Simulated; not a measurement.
**CdF2: uniaxial strain ε_zz = −0.50 %**

Take CdF₂ in the fluorite structure (space group Fm-3m, No. 225; a = 5.481 Å) as the base. Axes: x, y, z lie along the cube axes.

It is then changed as follows: uniaxial strain ε_zz = −0.50 %, all other strain components held at zero, atoms relaxed at fixed cell.

Calculations: DFT with PBE, PAW potentials and a 420 eV plane-wave cutoff, scalar-relativistic without spin-orbit coupling. Settings: 10×10×10 k-points, 0.05 eV Fermi–Dirac smearing.

- Volume per atom: 13.66 Å³ (base 13.73 Å³)
- Space group: I4/mmm (No. 139) (base Fm-3m (No. 225))
- Shortest interatomic distance: 237.0 pm (base 237.4 pm)
- Energy relative to the base (free energy F): +0.2 meV/atom
- Pressure (mean of the normal stresses, compression positive): 0.47 GPa (base 0.00 GPa)
- Band gap: 2.93 eV (base 2.92 eV)
- Gap character: indirect, G → Γ
- Smallest direct gap: 3.48 eV (base 3.47 eV)
- Electron mass: 0.38 mₑ (at Γ) (base 0.38 mₑ (at Γ))
- Stress (xx, yy, zz, yz, xz, xy; compression positive): (0.30, 0.30, 0.83, 0.00, 0.00, 0.00) GPa

Masses are band curvatures over ±0.01 Å⁻¹ around the edge. Stability against distortions was not tested. k-point labels follow each cell's own Brillouin zone.
